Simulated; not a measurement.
## Hypothetical zinc blende PbS: tensor shear ε_yz = +0.37 %

Take PbS in the zinc blende structure (space group F-43m, No. 216; a = 6.543 Å; a hypothetical phase, not in the database extracts checked) as the base. Axes: x, y, z lie along the cube axes.

It is then changed as follows: a pure shear with ε_yz = ε_zy = 0.0037, atoms relaxed at fixed cell.

Level of theory: Kohn–Sham DFT with the PBEsol functional, run with PAW and 420 eV plane waves, spin-orbit coupling left out. k-mesh 9×9×9 (Γ-centred); smearing 0.05 eV (Fermi–Dirac).

| quantity | base | changed | shift |
|---|---|---|---|
| volume per atom | 35.01 Å³ | 35.01 Å³ | 0.00 Å³ |
| space group | F-43m (No. 216) | Imm2 (No. 44) | – |
| shortest interatomic distance | 5.354 bohr | 5.352 bohr | -0.002 bohr |
| energy relative to the base (free energy F) | 0 meV/atom | 0.0 meV/atom | 0.0 meV/atom |
| pressure (mean of the normal stresses, compression positive) | 0.0 kbar | 0.0 kbar | 0.0 kbar |
| band gap | 0.63 eV | 0.63 eV | 0.00 eV |
| gap character | – | indirect, W → T | – |
| smallest direct gap | 1.15 eV | 1.15 eV | 0.00 eV |
| electron mass | 1.7 mₑ along k, 0.35 mₑ across (at X) | 1.7 mₑ along k, 0.35 mₑ across (at X) | – |
| valley order (the lowest conduction-band minima on the path, energy above the VBM, named in the base's zone) | X along ⟨100⟩ 0.63 eV; a point along ⟨110⟩, about 0.3 Å⁻¹ from Γ 2.07 eV | X along [001] 0.63 eV; X along [100] 0.63 eV; a point along [01-1], about 0.3 Å⁻¹ from Γ 2.06 eV; a point along [011], about 0.3 Å⁻¹ from Γ 2.08 eV | – |
| stress (xx, yy, zz, yz, xz, xy; compression positive) | – | (0.00, 0.00, 0.00, 0.06, 0.00, 0.00) GPa | – |

Spin-orbit coupling, missing from the scalar runs, can matter with Pb. The cells carry an imposed strain or load. Effective masses come from finite differences of ±0.01 Å⁻¹. Along k means along the line from Γ to the band edge. The yz stress has the sign that drives the shear further, so this zinc blende phase is elastically unstable against it; other distortions were not tested. k-point labels follow each cell's own Brillouin zone.
